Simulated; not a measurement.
Results of PBEsol (PAW) for CaC6 (R-3m, No. 166).

Settings: plane-wave cutoff 520 eV, 16×16×16 k mesh, Fermi–Dirac smearing 0.05 eV, scalar-relativistic PAW data made under PBE.

Properties against volume:

Shape and atoms are relaxed at each volume.

```tsv
V (Å³/atom)	P (GPa)	c (Å)	a (Å)
9.840	5.33	12.866	4.306
10.045	2.45	13.068	4.317
10.250	0.00	13.278	4.326
10.455	-2.08	13.494	4.334
10.660	-3.85	13.715	4.341
```

Note: the relaxation could not lower the start's symmetry, so the cell can be a saddle point above a distorted one.
